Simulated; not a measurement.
# Response to strain in C

The parent structure is C in the diamond structure (space group Fd-3m, No. 227; a = 3.572 Å).

Strains are applied to the cell and any free atomic positions relax.

Method: PBE, without spin-orbit coupling.

Candidates:
(a) isotropic strain −0.50 %
(b) isotropic strain +3.00 %
(c) isotropic strain +2.50 %
(d) isotropic strain +1.50 %

Notes on the quantities. energy relative to the base: free energy F.

### Question
Order them by energy relative to the base, lowest first.

### Answer
(a) isotropic strain −0.50 % (+1.8 meV/atom), (d) isotropic strain +1.50 % (+15 meV/atom), (c) isotropic strain +2.50 % (+40 meV/atom), (b) isotropic strain +3.00 % (+57 meV/atom)

Stability against distortions was not tested.
